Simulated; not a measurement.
Consider the energy of the reaction as written. Reaction: 2 S (Fddd) + Sn (white tin) → cell A. A negative value means that the right-hand side lies lower.

Cell A: a layer of SnS2 (CdI2 type, P-3m1), 3 atoms, hexagonal cell of 3.67 Å (11.7 Å²), symmetry P-3m1 within 0.02 Å, 3.0 Å thick under 16 Å of vacuum, in-plane vectors held at the crystal's; planes from bottom to top: S | Sn | S; all atoms within 0.5 Å of the crystal's sites, in a cell too small to show a reconstruction; spin state with PBE: run without spin, k-point mesh 9×9×1.
```yaml
crystal:
  lattice:
    - [3.66935, 0.00000, 0.00000]
    - [-1.83467, 3.17775, 0.00000]
    - [0.00000, 0.00000, 18.72630]
  atoms:
    - { symbol: S, position: [0.66667, 0.33333, 0.42085] }
    - { symbol: Sn, position: [0.00000, 0.00000, 0.50000] }
    - { symbol: S, position: [0.33333, 0.66667, 0.57915] }
```

Reference: S (Fddd), 32 atoms in the cell, k-point mesh 4×4×4 on the run's own vectors. Conventional cell: a = 10.3249 Å, b = 12.6972 Å, c = 24.3792 Å, α = 90.00°, β = 90.00°, γ = 90.00°.

Reference: Sn (white tin, I4₁/amd), 2 atoms in the cell, k-point mesh 22×22×22 on the run's own vectors. Conventional cell: a = b = 5.8627 Å, c = 3.1682 Å, α = β = γ = 90.00°.

Plane-wave PAW calculations with the program, its PAW set soft_1, cutoff 500 eV. The structures are at rest with PBE+D3(BJ), within the held lattices; other levels are single points on them. Neutral cells; Fermi-Dirac smearing of at most 0.10 eV in the solids, energies taken to zero width. The lattices are those relaxed with PBE+D3(BJ), so at other levels the solids can be strained, which adds to the spread. Larger cells are relaxed from a start prepared with the learned potential CHGNet, on a coarser mesh till forces fall under 0.03 eV/Å, which some starts already meet. A dispersion term (D3(BJ), or D4 for r2SCAN) was computed beside these levels and is taken off wherever the name lacks it. Static lattices, no vibrational contributions. The structures are the rest points that the relaxations reached, not proven lowest. Spin-orbit coupling is left out.

Task: Predict the value from r2SCAN+D4.

Result: -1.47 eV, for 2 S (Fddd) + Sn (white tin) → cell A.

Task: List the value at the remaining levels and say how far they part.

Result: 
| Functional | value (eV) | less r2SCAN+D4 |
|---|---|---|
| r2SCAN | -1.57 | -0.10 |

The levels shown span 0.10 eV, from r2SCAN (-1.57) to r2SCAN+D4 (-1.47).
